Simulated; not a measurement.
The parent structure is AlP in the zinc blende structure (space group F-43m, No. 216; a = 5.479 Å). Axes: x, y, z lie along the cube axes.

It is then changed as follows: a free-standing slab of 5 layers (10 atoms, 2 a layer) is cut normal to [110], with 15 Å of vacuum and the in-plane cell held at bulk.

The values are results of Kohn–Sham DFT with the r2SCAN functional, run with PAW and 500 eV plane waves, no spin-orbit coupling, not measurements.

Question: Give the band edges at the high-symmetry points of the new zone, measured from its valence-band maximum.

Answer: 
| point | valence edge (eV) | conduction edge (eV) |
|---|---|---|
| Γ | 0.00 | 2.17 |
| X | -0.22 | 1.39 |
| Z | -0.31 | 2.96 |
| U | -0.10 | 2.44 |

The gap is 1.39 eV, indirect, Γ → X.

Whether these cells are dynamically stable was not tested. k-point labels follow each cell's own Brillouin zone.
